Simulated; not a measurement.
# Response to strain in BeS

The reference is BeS in the zinc blende structure (space group F-43m, No. 216; a = 4.8761 Å). Axes: x, y, z lie along the cube axes.

Strains are applied to the cell and any free atomic positions relax; under biaxial strain the out-of-plane vector relaxes too.

The values are results of Kohn–Sham DFT with the PBE functional, run with PAW and 420 eV plane waves, no SOC, not measurements.

Notes on the quantities. energy relative to the base: free energy F; in-plane stress: mean in-plane stress (compression positive).

| case | out-of-plane strain | energy relative to the base | in-plane stress |
|---|---|---|---|
| base | – | 0 meV/atom | – |
| biaxial strain −3.00 %, plane normal [001], relaxed out of plane | +2.26 % | +15 meV/atom | +5.7 GPa |
| biaxial strain −2.00 %, plane normal [001], relaxed out of plane | +1.52 % | +6.5 meV/atom | +3.7 GPa |
| biaxial strain −1.50 %, plane normal [001], relaxed out of plane | ? | +3.6 meV/atom | ? |
| biaxial strain −1.00 %, plane normal [001], relaxed out of plane | +0.76 % | +1.6 meV/atom | +1.8 GPa |
| biaxial strain −0.50 %, plane normal [001], relaxed out of plane | +0.38 % | +0.4 meV/atom | +0.9 GPa |
| biaxial strain +0.50 %, plane normal [001], relaxed out of plane | -0.39 % | +0.4 meV/atom | -0.8 GPa |
| biaxial strain +1.00 %, plane normal [001], relaxed out of plane | -0.78 % | +1.5 meV/atom | -1.7 GPa |
| biaxial strain +1.50 %, plane normal [001], relaxed out of plane | -1.17 % | +3.4 meV/atom | -2.4 GPa |
| biaxial strain +3.00 %, plane normal [001], relaxed out of plane | -2.38 % | +13 meV/atom | -4.6 GPa |

Task: Some entries are withheld; estimate them.

Result: 
- biaxial strain −1.50 %, plane normal [001], relaxed out of plane, out-of-plane strain: +1.14 %
- biaxial strain −1.50 %, plane normal [001], relaxed out of plane, in-plane stress: +2.7 GPa

No phonon test of stability was made.
